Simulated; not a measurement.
## Worked example: self-consistent single point of ZnS (P6_3mc, 20 atoms in the cell) in the unnamed code

Computed with PBE, PAW files (plane waves; the unnamed code).

Input:

Unnamed-code input:
```yaml
crystal:
  lattice:
    - [3.80770100, 0.00000000, 0.00000000]
    - [-1.90385000, 3.29756600, 0.00000000]
    - [0.00000000, 0.00000000, 31.14551400]
  atoms:
    - { symbol: Zn, position: [0.66666700, 0.33333300, 0.20000000] }
    - { symbol: Zn, position: [0.33333300, 0.66666700, 0.70000000] }
    - { symbol: Zn, position: [0.00000000, 0.00000000, 0.80000000] }
    - { symbol: Zn, position: [0.00000000, 0.00000000, 0.30000000] }
    - { symbol: Zn, position: [0.66666700, 0.33333300, 0.90000000] }
    - { symbol: Zn, position: [0.33333300, 0.66666700, 0.40000000] }
    - { symbol: Zn, position: [0.33333300, 0.66666700, 0.10010000] }
    - { symbol: Zn, position: [0.66666700, 0.33333300, 0.60010000] }
    - { symbol: Zn, position: [0.00000000, 0.00000000, 0.00010000] }
    - { symbol: Zn, position: [0.00000000, 0.00000000, 0.50010000] }
    - { symbol: S, position: [0.66666700, 0.33333300, 0.27490000] }
    - { symbol: S, position: [0.33333300, 0.66666700, 0.77490000] }
    - { symbol: S, position: [0.00000000, 0.00000000, 0.07500000] }
    - { symbol: S, position: [0.00000000, 0.00000000, 0.57500000] }
    - { symbol: S, position: [0.66666700, 0.33333300, 0.67500000] }
    - { symbol: S, position: [0.33333300, 0.66666700, 0.17500000] }
    - { symbol: S, position: [0.00000000, 0.00000000, 0.87490000] }
    - { symbol: S, position: [0.00000000, 0.00000000, 0.37490000] }
    - { symbol: S, position: [0.33333300, 0.66666700, 0.47510000] }
    - { symbol: S, position: [0.66666700, 0.33333300, 0.97510000] }
basis:
  ecutwfc: 30.9 Ry
kpoints:
  mp_grid:
    grid: [6, 6, 1]
hamiltonian:
  xc: pbe
  pseudopotentials:
    paw: { folder: ./paw }
    kind: paw
scf:
  occupations:
    method: fixed
output:
  forces: true
  eigenvalues: true
  stress: true
```

Output (repeated stretches shortened):

```
WARN the atoms were moved onto the symmetric positions of the space group found under crystal.symmetry.tolerance 1.0e-5 (fractional …
WARN dft: RAYON_NUM_THREADS=1 ignored (pool sized by the plan → 1); use --threads N
Pseudopotentials: kind: paw
Pseudopotential: Zn, paw, valence charge 12
Pseudopotential: S, paw, valence charge 6
Crystal: 20 atoms, lattice volume = 391.068 Å³
Basis set: ecut = 420.4159175005146 eV, 7629 PW (Γ), exchange–correlation on 54×54×432 points (8 copies of the dense FFT grid, shifted against one another)
Bands: 110, of which v1, the nominal top of the filled ones, is band 90 counted from 1 (89 counted from 0)
Symmetry: 12 space group operations
Space group: P63mc (ITA 186), of the structure as read, at distance tolerance 7.3e-5 Å
k-points: 7 of 36
Initial density: superposition of atomic densities (chi_scale 0.1, normalization cell, long waves kept (reshape's long-wave potential 0.00 eV rms))
Initial wavefunctions: pseudopotential atomic-orbital guess
Eigensolver: davidson
Functional: x = pbe(κ = 0.804, μ = 0.2195149727645171), c = pbe(β = 0.06672455060314922)
SCF iter   1: F=—  HF=-42228.199229 eV  |F-HF|=—  |Δ(HF+E_count)|=         —  Δρ=4.12e-2  dr2=4.08e0  ethr=3.10e-3  ⟨swp⟩=4.9  Hψ=3118  notcnv=0  defer=103
all-band conjugate gradients solve this SCF's bands
preconditioner: auto → Resta (q_TF=auto, 2.397 Å⁻¹)
SCF iter   2: F=—  HF=-42227.378271 eV  |F-HF|=—  |Δ(HF+E_count)|=   8.21e-1  Δρ=1.64e-2  dr2=8.93e-1  ethr=2.27e-3  ⟨swp⟩=2.0  Hψ=1443  notcnv=0  defer=115
SCF iter   3: F=—  HF=-42227.279022 eV  |F-HF|=—  |Δ(HF+E_count)|=   9.92e-2  Δρ=1.10e-2  dr2=3.05e-1  ethr=4.96e-4  ⟨swp⟩=2.0  Hψ=1258  notcnv=0  defer=120
SCF iter   4: F=—  HF=-42227.229341 eV  |F-HF|=—  |Δ(HF+E_count)|=   4.97e-2  Δρ=3.23e-3  dr2=2.76e-2  ethr=1.69e-4  ⟨swp⟩=2.0  Hψ=1475  notcnv=0  defer=119
SCF iter   5: F=—  HF=-42227.246049 eV  |F-HF|=—  |Δ(HF+E_count)|=   1.67e-2  Δρ=5.04e-4  dr2=1.25e-3  ethr=1.53e-5  ⟨swp⟩=3.0  Hψ=1266  notcnv=0  defer=125
SCF iter   6: F=—  HF=-42227.248366 eV  |F-HF|=—  |Δ(HF+E_count)|=   2.32e-3  Δρ=2.67e-4  dr2=2.94e-4  ethr=6.96e-7  ⟨swp⟩=2.0  Hψ=1292  notcnv=0  defer=125
SCF iter   7: F=—  HF=-42227.248812 eV  |F-HF|=—  |Δ(HF+E_count)|=   4.46e-4  Δρ=9.25e-5  dr2=1.53e-5  ethr=1.63e-7  ⟨swp⟩=2.0  Hψ=1312  notcnv=0  defer=125
SCF iter   8: F=—  HF=-42227.248958 eV  |F-HF|=—  |Δ(HF+E_count)|=   1.46e-4  Δρ=8.15e-5  dr2=1.25e-5  ethr=8.48e-9  ⟨swp⟩=2.0  Hψ=1304  notcnv=0  defer=98
SCF iter   9: F=—  HF=-42227.248954 eV  |F-HF|=—  |Δ(HF+E_count)|=   4.57e-6  Δρ=1.45e-5  dr2=5.88e-7  ethr=6.93e-9  ⟨swp⟩=2.0  Hψ=1235  notcnv=0  defer=98
SCF iter  10: F=-42227.248955 eV  HF=-42227.248955 eV  |F-HF|=1.42e-7  |Δ(HF+E_count)|=   7.48e-7  Δρ=3.59e-6  dr2=6.55e-8  ethr=5.56e-11  ⟨swp⟩=19.9  Hψ=5712  notcnv=0
SCF 1 converged in 10 iterations: F = -42227.248955 eV  dr2 = 6.55e-8
SCF converged after 10 iterations
Free energy (F): -42227.248955 eV
Harris-Foulkes:  -42227.248955 eV  (|F-HF|=1.42e-7)
Internal energy: -42227.248955 eV  (E = F + TS)
E sigma→0 (E₀):  -42227.248955 eV
Fermi energy:    5.892635 eV
--- Per-component energies (eV) ---
  E_band       = 63.149261
  E_kinetic    = 2535.908000
  E_local      = -22624.494899  (includes V_loc(G=0)·N_el)
  E_nonlocal   = 8547.046191
  E_hartree    = 8621.865418
  E_xc         = -1675.281092
  E_vxc        = -1339.654039  (∫ρ·V_xc dr)
  E_paw        = -25064.556826  (= ΣΔE_a)
  E_vpaw       = -4299.388388  (= ΣTr[D̂ρ^β])
  E_aug_tail   = -0.002457  (compensation charges beyond the density's cutoff)
  E_ewald      = -12567.733290
  E_smearing   = -0.000000  (= −TS)
  E_closure    = 0.000000  (closes the sum)
  Σ components = -42227.248955   (vs F -42227.248955, Δ=0.00e0)
--- Forces (eV/Å), atoms counted from 1 ---
  atom   1  Zn    -0.00000000     0.00000000     0.00085532
  atom   2  Zn    -0.00000000    -0.00000000     0.00085532
  atom   3  Zn     0.00000000    -0.00000000    -0.01045039
  atom   4  Zn    -0.00000000     0.00000000    -0.01045039
  atom   5  Zn     0.00000000    -0.00000000     0.01825218
  atom   6  Zn    -0.00000000     0.00000000     0.01825218
  atom   7  Zn    -0.00000000     0.00000000    -0.01105956
  atom   8  Zn     0.00000000    -0.00000000    -0.01105956
  atom   9  Zn    -0.00000000     0.00000000     0.00965751
  atom  10  Zn     0.00000000    -0.00000000     0.00965751
  atom  11  S      0.00000000    -0.00000000     0.01410291
  atom  12  S     -0.00000000     0.00000000     0.01410291
  atom  13  S      0.00000000    -0.00000000     0.00916431
  atom  14  S     -0.00000000     0.00000000     0.00916431
  atom  15  S     -0.00000000     0.00000000    -0.00325117
  atom  16  S      0.00000000    -0.00000000    -0.00325117
  atom  17  S     -0.00000000     0.00000000    -0.00990248
  atom  18  S      0.00000000    -0.00000000    -0.00990248
  atom  19  S      0.00000000     0.00000000    -0.01738365
  atom  20  S      0.00000000    -0.00000000    -0.01738365
  max |Σ_I F_I| component: 3.01e-5 eV/Å
--- Stress (GPa, compression-positive) ---
        2.348069       0.000000       0.000000
        0.000000       2.348069      -0.000000
        0.000000      -0.000000       2.238729
  P = ⅓ Tr σ = 2.3116 GPa (23.116 kbar)
  The stress holds the Pulay correction. Without it, at fixed plane waves, as pw.x and ABINIT print it: P = 2.2331 GPa
--- Band table (eV; the first three rows and the last of 7) ---
  k-point 0: bands = ["-7.3275", "-7.2548", "-7.2454", "-7.0400", "-7.0329", "-6.7503", "-6.7423", "-6.4898", "-6.4793", "-6.3767", "-0.4933", "-0.4889", "-0.4832", "-0.4832", "-0.4807", "-0.4773", "-0.4773", "-0.4748", "-0.4666", "-0.4617", [...]
  k-point 1: bands = ["-7.1414", "-7.0742", "-7.0648", "-6.8759", "-6.8686", "-6.6113", "-6.6035", "-6.3774", "-6.3669", "-6.2763", "-0.5156", "-0.5126", "-0.4887", "-0.4854", "-0.4740", "-0.4518", "-0.4477", "-0.4404", "-0.4343", "-0.4285", [...]
  k-point 2: bands = ["-6.6935", "-6.6451", "-6.6359", "-6.5021", "-6.4940", "-6.3174", "-6.3105", "-6.1627", "-6.1525", "-6.0959", "-0.5321", "-0.5201", "-0.4945", "-0.4638", "-0.4393", "-0.4122", "-0.3904", "-0.3885", "-0.3865", "-0.3767", [...]
  k-point 6: bands = ["-6.1482", "-6.1482", "-6.1395", "-6.1395", "-6.1375", "-6.1375", "-6.1259", "-6.1259", "-6.1193", "-6.1193", "-0.4026", "-0.4026", "-0.3748", "-0.3748", "-0.3745", "-0.3669", "-0.3573", "-0.3573", "-0.3104", "-0.2955", [...]
```

The run converged in 10 iterations.

The starting cell comes from a database of computed structures (which also holds hypothetical and non-ambient phases and stackings), without a prior relaxation at this level. Its lattice was rescaled by a random factor within 2.5 % of one. The unnamed code's pressure includes its estimate of the finite-basis (Pulay) stress.
